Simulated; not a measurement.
Defect migration in BeSe (F-43m): interstitial H, charge state +1. The step: a concerted move, in which H travels most; the atom moves 1.84 Å along (0.00, -0.25, -0.25) of the unit cell; the moving atom starts with neighbours Be at 1.84; Se at 1.48 Å and ends with Be at 1.84; Se at 1.48 Å. A PBE band (plane-wave PAW, the Γ point alone, 64 host sites, 27 SCF runs with any check of the saddle's order, static, no finite-size correction) gives a forward barrier of 0.29 eV. The saddle point's order was not checked, and it lies on a symmetry element of the cell, where a band can be held. The charge state is imposed; whether it is stable for some Fermi level was not computed. Sites that were not tried may lie lower.

Single points at the band's start and saddle point can refine it. Rough cost of one point, in units of the band's mean SCF on the same machine:

```csv
Level,Cost of one point
"PBE, a 2×2×2 k-point mesh shifted by half a step",about 8
"r2SCAN at 500 eV, the Γ point alone",about 3
```

### Question
Which of these move the barrier by more than 0.1 eV, and how far does each move it?

### Answer
Not one does. PBE, a 2×2×2 k-point mesh shifted by half a step: -0.02 eV; r2SCAN at 500 eV, the Γ point alone: +0.05 eV. Each functional is compared with PBE at the same k-points.

The program is an electronic-structure code.
